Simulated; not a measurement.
**How far PBE and PBEsol part for AgI, isotropic strain −4.02 %**

Base system: AgI in the rock salt structure (space group Fm-3m, No. 225; a = 6.1581 Å; a model cell, its experimental status unchecked).

(Cell as relaxed with PBE.)

Levels (PAW): PBE (420 eV, no spin-orbit coupling); PBEsol (420 eV, no SOC).

Each level relaxes its own structure.

```csv
base,PBE,PBEsol
volume per atom,29.19 Å³,26.80 Å³
lattice parameter a,6.158 Å,5.985 Å
band gap,0.72 eV,0.38 eV
```

It is then changed as follows: every lattice vector is shortened by 4.02 %; the atoms relax in the strained cell.

| quantity | PBE | PBEsol |
|---|---|---|
| energy relative to the base (free energy F) | +55 meV/atom | (withheld) |
| band gap | 0.38 eV | (withheld) |
| pressure | 6.0 GPa | (withheld) |

### Question
Given the PBE results, estimate those of PBEsol.

### Answer

- energy relative to the base (free energy F), PBEsol: +68 meV/atom
- band gap, PBEsol: zero
- pressure, PBEsol: 8.0 GPa

PBE's energy relative to the base lies 13 meV/atom below PBEsol's; they disagree on the band gap; PBE's pressure lies 2.06 GPa below PBEsol's. Neither level is exact; PBEsol is the comparison here, not a measurement.

With I present, leaving out spin-orbit coupling can change the band edges. Stability against distortions was not tested. All final runs are without spin polarisation. Gaps under 0.05 eV, about the width of the smearing, are given as zero. This is not the structure that AgI has at room temperature and ambient pressure. The zero or small gap of AgI under isotropic strain −4.02 % can change with the level of theory.
